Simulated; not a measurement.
```xyz
2
Lattice="0.0000 2.7540 2.6714 2.7540 0.0000 2.6714 2.7540 2.7540 0.0000" Properties=species:S:1:pos:R:3 pbc="T T T"
Mg     0.0000     0.0000     0.0000
Se     2.7540     2.7540     2.6714
```

No spin polarisation.

Method: PBE (PAW, spin-orbit coupling left out). Γ-centred 10×10×10 mesh, Fermi–Dirac width 0.05 eV.

**Question.** Predict the band gap, valence-band top at Γ, stress and gap character.

**Answer.** The band gap comes out as 1.69 eV. The valence-band top at Γ (three highest levels, from the VBM) comes out as 0.00, 0.00, -0.16 eV and the stress (xx, yy, zz, yz, xz, xy; compression positive) comes out as (1.10, 1.10, 4.11, 0.00, 0.00, 0.00) GPa. The gap character is indirect, Γ → M.

The cells carry an imposed strain or load. No phonon test of stability was made. The cell was made from MgSe in the rock salt structure (space group Fm-3m, No. 225) by this change: uniaxial strain ε_zz = −3.00 %.
